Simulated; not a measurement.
Take WSe$_{2}$ in the 2H-MoS2 type structure (space group P6_3/mmc, No. 194; a = 3.2305 Å, c = 12.4113 Å; layered, stacked along the Cartesian z axis) as the base.

Now apply this change: the layers are restacked (one layer a cell, next layer shifted by [0, 0], start P-6m2; shifts [u, v] are in units of the layer's in-plane vectors (at 120° in hexagonal layers), while a₁, a₂ are such vectors taken at 60°) and relaxed.

Levels (PAW): PBEsol-D3(BJ) (420 eV, no SOC); r2SCAN (500 eV, no spin-orbit coupling); HSE06 (420 eV, scalar-relativistic without spin-orbit coupling); PBEsol+SOC (420 eV, spin-orbit coupling included).

At the geometry relaxed with PBEsol-D3(BJ), these levels gave the following band gaps, in shuffled order: (a) 1.13 eV, (b) 1.29 eV, (c) 1.67 eV, (d) 0.82 eV.

Question: Match each gap to its level.

Answer: (a) PBEsol-D3(BJ); (b) r2SCAN; (c) HSE06; (d) PBEsol+SOC.

Single points use the geometry relaxed with PBEsol-D3(BJ). The hybrid gap comes from the SCF mesh plus the semilocal run's edge points and a few special points and is an upper bound. Differences between runs with and without spin-orbit coupling are approximate. With W present, leaving out spin-orbit coupling can change the band edges. Stability against distortions to lower symmetry was not tested. No dispersion term is included in some or all runs, though the crystal is layered or molecular.
